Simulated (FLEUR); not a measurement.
Worked example: self-consistent single point of Ga2HgTe4 (I-4, 7 atoms in the cell) in FLEUR.

Method of the run: PBEsol, all-electron FLAPW (FLEUR), scalar-relativistic valence in FLEUR.

The change in words: lattice scaled by 0.98. Reference geometry:
```
CELL_PARAMETERS angstrom
     -3.10161     3.10161     5.95895
      3.10161    -3.10161     5.95895
      3.10161     3.10161    -5.95895
ATOMIC_POSITIONS crystal
  Ga 0.50000 0.50000 0.00000
  Ga 0.25000 0.75000 0.50000
  Hg 0.00000 0.00000 0.00000
  Te 0.60794 0.13692 0.02048
  Te 0.86308 0.88356 0.47102
  Te 0.11644 0.58746 0.97952
  Te 0.41254 0.39206 0.52898
```

Reference input (self-consistent single point, DFT, PBEsol, all-electron FLAPW (FLEUR), scalar-relativistic valence): Kmax = 4.3 1/bohr; GmaxXC = 17.2 1/bohr; xcFunctional = PBEs; jspins = 1; l_soc = F; mode = hist; fermiSmearingEnergy = 0.00036749 Htr; mesh (inpgen div1-3) = 3 3 3; inpgen gamma flag = false; Gmax = 17.2 1/bohr; numbands = 0; maxIterBroyd = 15. This run's input differs from it in these lines:

```diff
@@ -3,5 +3,5 @@
 &input film=f /
--5.8611934454 5.8611934454 11.2607929390
-5.8611934454 -5.8611934454 11.2607929390
-5.8611934454 5.8611934454 -11.2607929390
+-5.7439699544 5.7439699544 11.0355772692
+5.7439699544 -5.7439699544 11.0355772692
+5.7439699544 5.7439699544 -11.0355772692
 1.0
@@ -49,5 +49,5 @@
          <bravaisMatrix>
-            <row-1>   -5.8611934453999996     5.8611934453999996    11.2607929389999999</row-1>
-            <row-2>    5.8611934453999996    -5.8611934453999996    11.2607929389999999</row-2>
-            <row-3>    5.8611934453999996     5.8611934453999996   -11.2607929389999999</row-3>
+            <row-1>   -5.7439699543999998     5.7439699543999998    11.0355772691999992</row-1>
+            <row-2>    5.7439699543999998    -5.7439699543999998    11.0355772691999992</row-2>
+            <row-3>    5.7439699543999998     5.7439699543999998   -11.0355772691999992</row-3>
          </bravaisMatrix>
```

Log, with long lists cut:

```
 Iteration:     1   Distance:       7.22155159 me/bohr^3
 Iteration:     2   Distance:       6.58459081 me/bohr^3
 Iteration:     3   Distance:       3.39185439 me/bohr^3
 Iteration:     4   Distance:       1.23665332 me/bohr^3
 Iteration:     5   Distance:       0.58322304 me/bohr^3
   [... 11 lines left out ...]
 Iteration:    17   Distance:       0.00006933 me/bohr^3
 Iteration:    18   Distance:       0.00003200 me/bohr^3
 Iteration:    19   Distance:       0.00001040 me/bohr^3
 Iteration:    20   Distance:       0.00000400 me/bohr^3
 Reset of history
 Run finished successfully
 Stop message:
   Structural relaxation: new displacements generated

[file out, last iteration]
             iter=     21
[...]
          total density-effective poten   -8.6223449086E+04
          total charge density-energy d   -1.2097501906E+03
 Updated energy parameters for spin:           1
[...]
 fermi energy and band-weighting factors:
   [... 8 lines left out ...]

[...]
FERMIE:
          first approx. to ef    (T=0)  :   0.228696 htr   (energy of the highest occ. eigenvalue)
          number of occ. states  (T=0)  :        324
          first approx. to seigv (T=0)  : -62.111659 htr
          sum of weights of occ. states :  54.000000
          sum of semicore charge        :   0.000000 e
FERHIS:  Fermi-Energy by histogram:
          bandgap                     :   0.030107 htr
   [... lines left out ...]
          charge neutrality (T=0)     :   0.000000    (zero if the highest occ. eigenvalue is "entirely" occupied)
 Direct bandgap for spin            1 :    3.0106727733822169E-002  Htr
 ---->    free energy=                    -50717.9082292698 htr
   [... lines left out ...]
 TOTAL FORCE FOR ATOM TYPE=  2  X=  0.000   Y=  5.744   Z= -5.518
                       FX_TOT= 0.000000 FY_TOT= 0.000000 FZ_TOT= 0.000000
 TOTAL FORCE FOR ATOM TYPE=  3  X=  0.000   Y=  0.000   Z=  0.000
                       FX_TOT= 0.000000 FY_TOT= 0.000000 FZ_TOT= 0.000000
 TOTAL FORCE FOR ATOM TYPE=  4  X=  3.156   Y= -2.921   Z= -3.042
                       FX_TOT= 0.003872 FY_TOT= 0.007646 FZ_TOT=-0.004270
```

The run converged in 20 iterations. FLEUR gives forces in its relaxation mode, with a further iteration, so its stop message speaks of a relaxation. 

The starting cell comes from a database of computed structures (which also holds hypothetical and non-ambient phases and stackings), without a prior relaxation at this level. For this run, on top of that: lattice scaled by 0.98. Spin-orbit coupling is off. Values depend on the basis (sphere radii, cutoffs, local orbitals), which need not be converged.

These are the values that this program gave, and no reference: the default basis lacks the next d shell.

Cost on one core of a shared machine: roughly 9 min.
